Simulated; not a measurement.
Step 4 of a relaxation of a melt-quenched model of amorphous Si$_{30}$N$_{41}$Lu. It is a model cell: composition and starting density were chosen by hand, and all elements were melted together.

```
CELL_PARAMETERS angstrom
      9.19821     0.16387    -0.14406
      0.16387     9.67138    -0.03570
     -0.14406    -0.03570     9.17866
ATOMIC_POSITIONS crystal
  Si 0.06159 0.96258 0.52602
  Si 0.95081 0.46867 0.55071
  Si 0.92871 0.96234 0.19902
  Si 0.14158 0.65790 0.69723
  Si 0.82357 0.54523 0.97373
  Si 0.38021 0.50181 0.51441
  Si 0.49534 0.35457 0.99575
  Si 0.17078 0.52547 0.96677
  Si 0.61313 0.23376 0.53728
  Si 0.40689 0.74439 0.27883
  Si 0.41266 0.78603 0.59868
  Si 0.36690 0.02071 0.50098
  Si 0.65859 0.81740 0.80141
  Si 0.65402 0.63414 0.51329
  Si 0.36342 0.31760 0.77109
  Si 0.16269 0.25821 0.51419
  Si 0.00064 0.27786 0.06828
  Si 0.54349 0.19191 0.27533
  Si 0.41377 0.02498 0.85077
  Si 0.19170 0.83400 0.99244
  Si 0.95240 0.74040 0.44769
  Si 0.27534 0.38121 0.22254
  Si 0.67481 0.40003 0.73280
  Si 0.86168 0.85030 0.96087
  Si 0.11775 0.12187 0.80579
  Si 0.85166 0.10789 0.77190
  Si 0.99637 0.52763 0.21957
  Si 0.88186 0.25458 0.32889
  Si 0.73540 0.73389 0.22961
  Si 0.56738 0.90954 0.09964
  N  0.70238 0.23843 0.37293
  N  0.96923 0.18110 0.90433
  N  0.98038 0.29942 0.48611
  N  0.01851 0.88448 0.05083
  N  0.66628 0.43392 0.92081
  N  0.76236 0.73850 0.41560
  N  0.05455 0.79383 0.59860
  N  0.17022 0.69095 0.88464
  N  0.06416 0.50587 0.68619
  N  0.58776 0.74024 0.65182
  N  0.72324 0.22405 0.69149
  N  0.22003 0.23465 0.69813
  N  0.47855 0.14556 0.45171
  N  0.31071 0.63962 0.61899
  N  0.38821 0.95772 0.67332
  N  0.23498 0.00504 0.91389
  N  0.52619 0.89242 0.91666
  N  0.76317 0.89648 0.13085
  N  0.46494 0.33937 0.18144
  N  0.49331 0.59454 0.40637
  N  0.85158 0.62567 0.14376
  N  0.55876 0.74643 0.17831
  N  0.33832 0.43792 0.90939
  N  0.19135 0.08096 0.45250
  N  0.18761 0.53668 0.16477
  N  0.75862 0.49739 0.59692
  N  0.78755 0.70368 0.88393
  N  0.18374 0.26054 0.12197
  N  0.49471 0.38126 0.63548
  N  0.78444 0.95205 0.82109
  N  0.46660 0.20000 0.87720
  N  0.28999 0.82095 0.14984
  N  0.38736 0.85739 0.42503
  N  0.98463 0.89669 0.36341
  N  0.99541 0.45936 0.97188
  N  0.99815 0.57405 0.40277
  N  0.94493 0.13059 0.20725
  N  0.00097 0.06219 0.66698
  N  0.49741 0.05530 0.17151
  N  0.90979 0.37455 0.20201
  N  0.27295 0.37786 0.42145
  Lu 0.24482 0.05267 0.19461
```

Level of theory: PBE, scalar-relativistic without spin-orbit coupling (plane waves to 420 eV, PAW). Sampling: the zone centre alone; Fermi-Dirac width 0.02 eV; no spin polarisation.

Task: Give the forces on the atoms.

Result: 
```
atom     Fx     Fy     Fz
----  -----  -----  -----
Si1    0.00   0.00   0.05
Si2    0.01   0.14  -0.12
Si3    0.04  -0.14  -0.06
Si4   -0.05   0.01  -0.01
Si5   -0.15   0.09   0.04
Si6    0.01   0.03  -0.05
Si7    0.04  -0.14  -0.11
Si8    0.11   0.03   0.02
Si9    0.00  -0.03  -0.01
Si10   0.01  -0.01  -0.08
Si11  -0.02   0.06   0.05
Si12  -0.06   0.02  -0.08
Si13   0.05   0.08   0.04
Si14   0.05  -0.01  -0.02
Si15   0.05  -0.09  -0.02
Si16  -0.01  -0.02   0.00
Si17  -0.05   0.03   0.01
Si18  -0.16  -0.11  -0.02
Si19  -0.08   0.00  -0.06
Si20  -0.07   0.27   0.13
Si21   0.00  -0.05  -0.04
Si22  -0.03  -0.06   0.01
Si23  -0.03   0.04  -0.04
Si24  -0.03  -0.01  -0.03
Si25   0.03  -0.09   0.01
Si26   0.02  -0.05   0.04
Si27   0.08   0.01   0.03
Si28   0.10  -0.01  -0.12
Si29   0.00  -0.02   0.01
Si30  -0.02  -0.01   0.03
N31   -0.10   0.00   0.06
N32   -0.05   0.03  -0.04
N33    0.03  -0.01  -0.06
N34    0.05   0.04   0.01
N35    0.04   0.02  -0.01
N36    0.04   0.02   0.01
N37    0.01   0.07   0.04
N38   -0.02  -0.06  -0.06
N39    0.05   0.01   0.11
N40   -0.03  -0.03  -0.04
N41   -0.04   0.01  -0.01
N42   -0.01   0.08  -0.01
N43    0.03   0.05   0.02
N44    0.03  -0.02  -0.02
N45    0.04  -0.03   0.03
N46    0.03   0.09   0.15
N47    0.03  -0.02   0.00
N48   -0.02  -0.05   0.02
N49    0.04   0.10   0.03
N50   -0.04   0.00   0.05
N51   -0.08   0.07   0.01
N52    0.03  -0.03  -0.03
N53    0.02   0.08  -0.01
N54    0.10  -0.03  -0.27
N55   -0.02  -0.03   0.05
N56    0.01  -0.01   0.03
N57   -0.01  -0.04  -0.04
N58    0.23  -0.39   0.12
N59    0.00   0.00   0.05
N60    0.00  -0.04   0.01
N61   -0.01   0.15   0.03
N62    0.04   0.35   0.06
N63    0.07  -0.14   0.12
N64   -0.07  -0.11   0.07
N65    0.03  -0.02  -0.13
N66   -0.02  -0.07  -0.01
N67    0.26   0.09   0.04
N68   -0.01   0.00   0.01
N69   -0.30   0.11   0.06
N70   -0.15  -0.12   0.14
N71   -0.01   0.04   0.00
Lu72  -0.04  -0.16  -0.16
```
(forces in eV/Å)
